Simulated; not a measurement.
Response to strain in CdI2

Consider CdI₂ in the CdI2 type structure (space group P-3m1, No. 164; layered, stacked along the Cartesian z axis).

```xyz
3
Lattice="4.2422 0.0000 0.0000 -2.1211 3.6738 0.0000 0.0000 0.0000 6.8225" Properties=species:S:1:pos:R:3 pbc="T T T"
Cd     0.0000     0.0000     0.0000
I      0.0000     2.4492     1.7302
I      2.1211     1.2246     5.0923
```

Cartesian axes are those of the cell as printed.

Strains are applied to the cell and any free atomic positions relax.

The values are results of PBE-D3(BJ) (PAW; 420 eV plane waves; no spin-orbit coupling), not measurements.

Notes on the quantities. energy relative to the base: free energy F.

```tsv
uniaxial strain ε_xx (%)	energy relative to the base (meV/atom)
0	0.0
0.5	?
1	0.4
1.5	1.0
2	1.7
2.5	2.7
3	3.8
```

Question: Fit ΔE = Aε² + Bε³ (ε in %) to the rows shown and predict the withheld row.

Answer: Least squares on the printed values gives A = 0.445 and B = -0.0073 meV/atom (largest residual 0.0 meV/atom); this predicts 0.1 meV/atom, and the run gives 0.1 meV/atom, in agreement.

Stability against distortions was not tested.
